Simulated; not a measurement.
free sheet of monolayer GaSe: Ga18Se18, 4 atomic planes, area 113 Å², cell height 17.8 Å with vacuum; both faces free, started from the relaxed sheet, in-plane cell fixed at 1.000 times the relaxed lattice. Computed with PBE, large-core Se (plane waves, PAW). Mean temperature 535 K, 11.0 ps sampled after 4.7 ps of Langevin dynamics; k-points: 2x2x1 mesh shifted by half a step in the plane; no spin polarisation or spin-orbit coupling.

```tsv
plane (from the bottom)	atoms	start height (Å)	mean height (Å)	spread of site heights (Å)	rms motion, normal (Å)	rms motion, in plane (Å)	in-plane shift from the start (Å)	coordination
1	Se9	-2.41	-2.42	0.00	0.14	0.12	0.00	3.0
2	Ga9	-1.23	-1.24	0.00	0.13	0.13	0.00	4.0
3	Ga9	1.23	1.24	0.00	0.13	0.13	0.00	4.0
4	Se9	2.41	2.42	0.00	0.14	0.12	0.00	3.0
```

```yaml
outer_plane_spacing: 1.18 Å against 1.17 Å at the start (+1 %)
normal_motion_of_the_outer_planes_over_that_of_the_middle: 1.0
in-plane diffusion: none seen within 11.0 ps
coordination_in_the_top_plane: 3-fold 100 %
mean vibrational (phonon) frequency: 4.6 THz
```

A denser in-plane k-mesh moves the forces of one frame by 0.00 eV/Å rms. Bonds are counted up to Ga-Ga 3.09 Å, Ga-Se 3.12 Å; heights count from the centre of mass. The cell is only 3x3 unit cells wide and leaves out longer ripples, so the normal motion in a larger free sheet would be greater.
